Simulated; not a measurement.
**wurtzite BP (P6_3mc) under hydrostatic pressure**

Cell and atoms are relaxed with PBEsol to each stress (compression positive); bands and masses by PBEsol with spin-orbit coupling, rigid bands (plane waves, PAW).

```
BP
1.0
    3.17930     0.00000     0.00000
   -1.58965     2.75336     0.00000
    0.00000     0.00000     5.27444
B P
2 2
Direct
  0.66667   0.33333   0.50045
  0.33333   0.66667   0.00045
  0.66667   0.33333   0.87455
  0.33333   0.66667   0.37455
```

| stress (GPa) | ln(V/V₀) (%) | gap (eV) | mean mₑ* |
|---|---|---|---|
| -2.00 | 1.20 | 0.867 | 0.35 |
| 0 | 0 | 0.811 | 0.34 |
| 2.00 | -1.15 | 0.758 | 0.34 |
| 5.00 | -2.79 | 0.680 | 0.34 |
| 10.00 | -5.32 | 0.556 | 0.33 |

 Masses are conductivity masses at 300 K in electron masses, harmonic means over x, y and z.

Q: Estimate the bulk modulus from the two loads next to zero.

A: B ≈ −Δp/Δln V = 4.00 GPa/2.35 % = 170 GPa (PBEsol), a mean over this interval.

Q: How fast does the gap move on either side of zero load?

A: Under tension, (0.867 − 0.811) eV over -2.00 GPa = -28 meV/GPa, or about 4.7 eV per unit ln V; under compression, (0.758 − 0.811) eV over 2.00 GPa = -27 meV/GPa, or about 4.6 eV per unit ln V. The two slopes part by 1 meV/GPa; gaps are resolved to about 0.01 eV, which allows 10 meV/GPa, so these rows don't tell them apart.

Masses are those of dilute carriers in rigid bands with one relaxation time, without polarons. Third decimals of gaps are kept for the arithmetic. Every relaxation keeps the wurtzite phase (space group P6_3mc under this load), so a transition, a distortion that breaks the symmetry or fracture can't show.

BP (P6_3mc) is not the form stable at room temperature and pressure; it is a metastable, high-pressure, high- or low-temperature or hypothetical form.
